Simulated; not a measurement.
GaSb, response to strain

The parent structure is GaSb in the zinc blende structure (space group F-43m, No. 216).

```yaml
crystal:
  lattice:
    - [0.00000, 3.10671, 3.10671]
    - [3.10671, 0.00000, 3.10671]
    - [3.10671, 3.10671, 0.00000]
  atoms:
    - { symbol: Ga, position: [0.00000, 0.00000, 0.00000] }
    - { symbol: Sb, position: [0.25000, 0.25000, 0.25000] }
```

Cartesian axes are those of the cell as printed.

Strains are applied to the cell and any free atomic positions relax; under biaxial strain the out-of-plane vector relaxes too.

Calculations: DFT with PBE, PAW potentials and a 420 eV plane-wave cutoff, spin-orbit coupling left out.

Candidates:
(a) biaxial strain +0.42 %, plane normal [111], relaxed out of plane
(b) biaxial strain +1.25 %, plane normal [111], relaxed out of plane
(c) biaxial strain −2.50 %, plane normal [111], relaxed out of plane
(d) biaxial strain −0.83 %, plane normal [111], relaxed out of plane
(e) biaxial strain +2.08 %, plane normal [111], relaxed out of plane

Notes on the quantities. energy relative to the base: free energy F.

Question: Order them by energy relative to the base, lowest first.

Answer: (a) biaxial strain +0.42 %, plane normal [111], relaxed out of plane (+0.3 meV/atom), (d) biaxial strain −0.83 %, plane normal [111], relaxed out of plane (+1.4 meV/atom), (b) biaxial strain +1.25 %, plane normal [111], relaxed out of plane (+2.9 meV/atom), (e) biaxial strain +2.08 %, plane normal [111], relaxed out of plane (+7.9 meV/atom), (c) biaxial strain −2.50 %, plane normal [111], relaxed out of plane (+13 meV/atom)

No phonon test of stability was made. All final runs are without spin polarisation.
